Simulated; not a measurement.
Input and output of a self-consistent single point for InSe (P6_3/mmc, 8 atoms in the cell) (unnamed code).

Method: HSE06, default PAW files made with PBE (plane waves; the unnamed code).

```yaml
crystal:
  lattice:
    - [4.08013, 0.00000, 0.00000]
    - [-2.04006, 3.53349, 0.00000]
    - [0.00000, 0.00000, 17.59401]
  atoms:
    - { symbol: In, position: [0.33333, 0.66667, 0.33030] }
    - { symbol: In, position: [0.66667, 0.33333, 0.66970] }
    - { symbol: In, position: [0.66667, 0.33333, 0.83030] }
    - { symbol: In, position: [0.33333, 0.66667, 0.16970] }
    - { symbol: Se, position: [0.33333, 0.66667, 0.59732] }
    - { symbol: Se, position: [0.66667, 0.33333, 0.40268] }
    - { symbol: Se, position: [0.66667, 0.33333, 0.09732] }
    - { symbol: Se, position: [0.33333, 0.66667, 0.90268] }
```

Reference input (self-consistent single point, DFT, HSE06, plane waves, default PAW files made with PBE): basis.ecutwfc = 420 eV; kpoints.mp_grid.grid = 4 4 1; hamiltonian.xc = hse06; hamiltonian.pseudopotentials = {kind: paw} (the program's default PAW files); scf.occupations.method = gaussian; scf.occupations.width = 0.02 eV. This run's input differs from it in these lines:

Unnamed-code input:
```diff
@@ -15,3 +15,3 @@
 basis:
-  ecutwfc: 420.0
+  ecutwfc: 295.0
 kpoints:
```

Output, abridged:

```
   [... inner SCF lines left out ...]
SCF 1 stopped early in 5 iterations: F = -44271.207831 eV  dr2 = 7.22e-6
Functional: x = pbe(κ = 0.804, μ = 0.2195149727645171) + 0.25 (exact − pbe) at short range (hse, ω = 0.20786987370883472 Å⁻¹), c = pbe(β = 0.06672455060314922); HSE06 as pw.x's `hse` composes it (authors' and Libxc's form: `xc: wpbeh`)
Exchange kernel: α = 0.2500, screened, ω = 0.2079 Å⁻¹, Wigner–Seitz truncation, v(0) = 1035.5866 eV·Å³, q-mesh 4×4×1, nearest image of the exchange supercell L = 16.32 Å, pair-density grid 20×20×100, without the augmentation charges, whose exchange [...]
   [... lines left out ...]
hybrid outer 2: dexx = +1.947e-6 eV, tail = 5.53e-8 eV, Δε = 1.54e-3 eV (about 4.54e-5 eV left of the loop's levels), ΔF = 7.73e-3 eV/Å (tail 1.08e-3)
Exchange kernel: α = 0.2500, screened, ω = 0.2079 Å⁻¹, Wigner–Seitz truncation, v(0) = 1035.5866 eV·Å³, q-mesh 4×4×1, nearest image of the exchange supercell L = 16.32 Å, pair-density grid 20×20×100, without the augmentation charges, whose exchange [...]
SCF 4 converged in 2 iterations: F = -44293.238940 eV  dr2 = 1.61e-10
hybrid outer 3: dexx = +8.321e-10 eV, tail = 4.99e-10 eV, Δε = 4.59e-5 eV (about 6.91e-6 eV left of the loop's levels), ΔF = 2.47e-4 eV/Å (tail 1.37e-4)
hybrid SCF converged: 3 outer / 16 inner (+5 warm-up), last move |dexx| = 8.32e-10 eV, tail = 4.99e-10 eV
Stability not checked (fock_operator)
Free energy (F): -44293.238940 eV
Frozen-core exchange: fock
Internal energy: -44293.238940 eV  (E = F + TS)
E sigma→0 (E₀):  -44293.238940 eV
Fermi energy:    6.329873 eV
--- Forces (eV/Å), atoms counted from 1 ---
  atom   1  In     0.00000000     0.00000000     0.15522749
  atom   2  In     0.00000000    -0.00000000    -0.15522749
  atom   3  In    -0.00000000    -0.00000000     0.15522749
  atom   4  In    -0.00000000     0.00000000    -0.15522749
   [... lines left out ...]
  atom   8  Se     0.00000000     0.00000000    -0.31356119
--- Stress (GPa, compression-positive) ---
       -1.140455      -0.000000      -0.000000
        0.000000      -1.140455       0.000000
       -0.000000       0.000000      -1.096990
  P = ⅓ Tr σ = -1.1260 GPa (-11.260 kbar)
  The stress holds the Pulay correction. Without it, at fixed plane waves, as pw.x and ABINIT print it: P = -4.9287 GPa
```

The run converged, with 21 iterations in all over 4 SCF loops. Against the reference run the free energy goes up by 64.3 meV/atom, the pressure hardly changes (-1.21 to -1.13 GPa), the largest force moves little (0.320 to 0.314 eV/Å) and the gap on the mesh hardly changes (1.193 to 1.188 eV).

The starting cell comes from a database of computed structures (which also holds hypothetical and non-ambient phases and stackings), without a prior relaxation at this level. Its lattice was rescaled by a random factor within 2.5 % of one. The unnamed code's pressure includes its estimate of the finite-basis (Pulay) stress. Without the estimate this run gives -4.93 GPa. The cutoff lies below the one recommended for these files.

Cost on one core of a shared machine: roughly 90 s.
